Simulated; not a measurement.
Start of a relaxation of a one-dimensional BN body, 16 atoms a period:

```
CELL_PARAMETERS angstrom
     27.00000     0.00000     0.00000
      0.00000    11.00000     0.00000
      0.00000     0.00000     2.50400
ATOMIC_POSITIONS crystal
  B  0.23228 0.50000 0.00000
  N  0.20551 0.50000 0.50000
  B  0.31260 0.50000 0.50000
  N  0.28582 0.50000 0.00000
  B  0.39291 0.50000 0.00000
  N  0.36614 0.50000 0.50000
  B  0.47323 0.50000 0.50000
  N  0.44646 0.50000 0.00000
  B  0.55354 0.50000 0.00000
  N  0.52677 0.50000 0.50000
  B  0.63386 0.50000 0.50000
  N  0.60709 0.50000 0.00000
  B  0.71418 0.50000 0.00000
  N  0.68740 0.50000 0.50000
  B  0.79449 0.50000 0.50000
  N  0.76772 0.50000 0.00000
```

Level of theory: PBE (plane waves to 420 eV, PAW). Mesh 1×1×12. The body is a flat ribbon with bare zigzag edges, one ending in N and one in B. No spin polarisation, though such edges can carry magnetic moments, so this need not be the ground state. It repeats along c; a and b span vacuum. A hypothetical model. Fermi–Dirac width 0.02 eV. Atoms and the period are free within the starting symmetry, which keeps the ribbon flat.

**Question.** What does it relax into, and how much energy is released?

**Answer.** The free energy falls by 0.116 eV a period.

```
CELL_PARAMETERS angstrom
     27.00000     0.00000     0.00000
      0.00000    11.00000     0.00000
      0.00000     0.00000     2.50341
ATOMIC_POSITIONS crystal
  B  0.22930 0.50000 0.00000
  N  0.20526 0.50000 0.50000
  B  0.31137 0.50000 0.50000
  N  0.28518 0.50000 0.00000
  B  0.39219 0.50000 0.00000
  N  0.36564 0.50000 0.50000
  B  0.47289 0.50000 0.50000
  N  0.44631 0.50000 0.00000
  B  0.55357 0.50000 0.00000
  N  0.52701 0.50000 0.50000
  B  0.63423 0.50000 0.50000
  N  0.60772 0.50000 0.00000
  B  0.71485 0.50000 0.00000
  N  0.68846 0.50000 0.50000
  B  0.79628 0.50000 0.50000
  N  0.76975 0.50000 0.00000
```
